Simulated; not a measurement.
Take BaTiO$_{3}$ in the cubic perovskite structure (space group Pm-3m, No. 221; a = 3.9699 Å) as the base.

Level of theory: PBEsol, scalar-relativistic without spin-orbit coupling.

Before the change:

```
Quantity                Result
-------------------  ---------
Pressure             -0.01 GPa
Smallest direct gap    1.89 eV
```

Perturbation: the cell is scaled by 1.0120 in all directions, atoms relaxed at fixed cell.

Problem. Predict the mean deformation potential ΔEg/Δln V of the fundamental gap (indirect, from R to Γ) over this expansion.

Solution. The mean deformation potential ΔEg/Δln V of the indirect gap comes out as -2.0 eV. The smallest direct gap, at Γ, changes less.

Problem. What does the calculation give for the energy relative to the base after the change?

Solution. The energy increases by 8.7 meV/atom.

Problem. Predict the new pressure.

Solution. The pressure decreases by 5.947 GPa (-0.01 GPa → -5.95 GPa).

Problem. What does the calculation give for the smallest direct gap after the change?

Solution. The smallest direct gap shrinks by 0.03 eV (1.89 eV → 1.86 eV).

The cells carry an imposed strain or load. Stability against distortions was not tested. All final runs are without spin polarisation. Many cubic perovskites are stable only at high temperature; tilts and polar distortions were not tested. This is not the structure that BaTiO3 has at room temperature and ambient pressure.
